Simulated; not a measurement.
The structure below was relaxed with r2SCAN+rVV10, no spin-orbit coupling.

```xyz
3
Lattice="3.5295 0.0000 0.0000 -1.7647 3.0566 0.0000 0.0000 0.0000 4.9516" Properties=species:S:1:pos:R:3 pbc="T T T"
Zr     0.0000     0.0000     0.3933
Se     1.7647     1.0189     3.5678
O      0.0000     2.0378     0.9906
```

Question: Find the space group and the Wyckoff positions.

Answer: Space group P3m1 (No. 156); a = b = 3.529 Å, c = 4.952 Å, α = β = 90.00°, γ = 120.00°

```
atom  site  symmetry       x       y       z
----  ----  --------  ------  ------  ------
Zr      1a       3m.  0.0000  0.0000  0.0794
Se      1c       3m.  0.6667  0.3333  0.7205
O       1b       3m.  0.3333  0.6667  0.2001
```

These are small ordered cells, not random alloys; other orderings at the same x differ. Relaxations can't break the symmetry they start with, and stability was not tested.
